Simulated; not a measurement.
## How the cohesive energy of MgGeN₂ (Pna2₁, No. 33, 16 atoms in the cell; start mp-7798) moves with the method

No measured value is used here.

```
level (code)           value (eV/atom)  cell (Å³/atom)
---------------------  ---------------  --------------
LDA                      5.36           11.46
PBE-D3(BJ)               4.76           11.81
r²SCAN+rVV10             4.65           11.68
```

Free atoms are spin-polarised, in the lowest state found; at levels without +SOC their spin–orbit coupling is left out.  LDA, PBE-D3(BJ), r²SCAN+rVV10: the relaxation could not lower the start's symmetry, so the cell can be a saddle point above a distorted one. Each level is taken at its own relaxed cell. Cutoffs differ between the levels. The program's density-functional and Hartree–Fock values are scalar-relativistic unless marked +SOC, with PAW data made under PBE.

A start named mp-… is a Materials Project structure, which need not be a measured phase.

The program is a quantum-chemistry and plane-wave code.
